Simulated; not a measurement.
Start from CdS in the wurtzite structure (space group P6_3mc, No. 186).

```yaml
crystal:
  lattice:
    - [4.12436, 0.00000, 0.00000]
    - [-2.06218, 3.57180, 0.00000]
    - [0.00000, 0.00000, 6.70817]
  atoms:
    - { symbol: Cd, position: [0.33333, 0.66667, 0.00017] }
    - { symbol: Cd, position: [0.66667, 0.33333, 0.50017] }
    - { symbol: S, position: [0.33333, 0.66667, 0.37683] }
    - { symbol: S, position: [0.66667, 0.33333, 0.87683] }
```

Cartesian axes are those of the cell as printed.

Method: PBEsol/PAW, no spin-orbit coupling.

Strains are applied to the cell and any free atomic positions relax.

One change was made to it. Results:

The electron mass changes from 0.11 mₑ along c, 0.12 mₑ across (at Γ) to 0.11 mₑ along z, 0.12 mₑ across (at Γ); the energy stays essentially unchanged.

Question: What was done to the base?
A) tensor shear ε_xz = +2.00 %
B) tensor shear ε_xz = +0.33 %
C) tensor shear ε_xz = +1.67 %

Answer: B, tensor shear ε_xz = +0.33 %. For comparison, the energy relative to the base in the other runs: tensor shear ε_xz = +2.00 % gives +1.9 meV/atom; tensor shear ε_xz = +1.67 % gives +1.3 meV/atom.

The levels and masses belong to the bands next to the band gap. Effective masses come from finite differences of ±0.01 Å⁻¹. Whether these cells are dynamically stable was not tested.
